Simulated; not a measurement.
Defect: Ge-vacancy pair (Ge on one host Al site, one Al site vacant) in fcc Al, neutral cell. All values below come from PBE, PAW (plane waves to 420 eV).

Settings: 32 host sites, the relaxed PBE lattice, a 4×4×4 k-point mesh shifted by half a step, smearing 0.10 eV, spin-restricted, no image-charge correction. Energies are static. Forms of the defect that were not tried may lie lower. The order of the sites in energy changes with the mesh.

Barriers: single points on a 6×6×6 k-point mesh shifted by half a step at the bands' geometries.

The step: the Ge atom itself jumps into the vacancy (Ge-vacancy distance between ideal sites 2.86 Å throughout); the atom moves 2.62 Å along (0.00, 0.46, 0.46) of the unit cell; the moving atom starts with neighbours 4 Al at 2.81, 2 Al at 2.88, 4 Al at 2.93, Al at 2.98 Å and ends with 4 Al at 2.81, 2 Al at 2.88, 4 Al at 2.93, Al at 2.98 Å.

What migration barrier of this step does PBE, PAW give?

0.36 eV, the same both ways. At the saddle the moving atom has neighbours 4 Al at 2.61, 2 Al at 3.14, 2 Al at 3.16 Å. The program found a first-order saddle point.
